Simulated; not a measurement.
## Response to strain in HgTe

Take HgTe in the zinc blende structure (space group F-43m, No. 216; a = 6.5728 Å) as the base.

Strains are applied to the cell and any free atomic positions relax.

Level of theory: r2SCAN (plane waves to 500 eV, PAW, scalar-relativistic without spin-orbit coupling).

Candidates:
(a) isotropic strain −2.50 %
(b) isotropic strain −2.00 %
(c) isotropic strain −1.00 %
(d) isotropic strain −1.50 %
(e) isotropic strain −3.00 %

Notes on the quantities. energy relative to the base: free energy F.

Order them by energy relative to the base, lowest first.

(c) isotropic strain −1.00 % (+4.2 meV/atom), (d) isotropic strain −1.50 % (+9.6 meV/atom), (b) isotropic strain −2.00 % (+17 meV/atom), (a) isotropic strain −2.50 % (+28 meV/atom), (e) isotropic strain −3.00 % (+41 meV/atom)

Stability against distortions was not tested. All final runs are without spin polarisation.

The program is a first-principles code.
